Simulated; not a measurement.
## Point-defect migration in CsCl (Pm-3m)

Some mobile defects of CsCl (Pm-3m). Calculation: PBE, PAW (plane waves to 420 eV).

Each figure is the lowest single hop between equivalent sites among the routes that converged and passed our checks, counted from the lowest site run. It need not be the barrier to long-range diffusion, and untried routes may lie lower. Climbing-image NEB, static nuclei, fixed cells, no finite-size correction; on the finer meshes named, energies are single points at the band's geometries. Saddle orders were checked for a part of the study's bands only and are not shown. Vacancies start on their lattice site; split forms were not set up. Charge states are imposed. Spin-orbit coupling is left out.

```tsv
Defect	Route	Hop (Å)	Direction in the unit cell	Neighbours at the saddle	Cell	Barrier (eV)
Cl vacancy, charge +1	a nearby Cl jumps into the vacancy	3.81	(0.00, 0.00, 0.91)	2 Cs at 3.24, 2 Cs at 3.25 Å	54 sites, 2×2×2 shifted	0.28
Cs vacancy, charge -1	a nearby Cs jumps into the vacancy	3.72	(-0.88, 0.00, 0.00)	4 Cl at 3.26 Å	54 sites, 2×2×2 shifted	0.30
interstitial H, charge +1	H moves farthest	2.97	(-0.50, -0.50, 0.00)	Cl at 1.30 Å	54 sites, 2×2×2 shifted	0.52
```
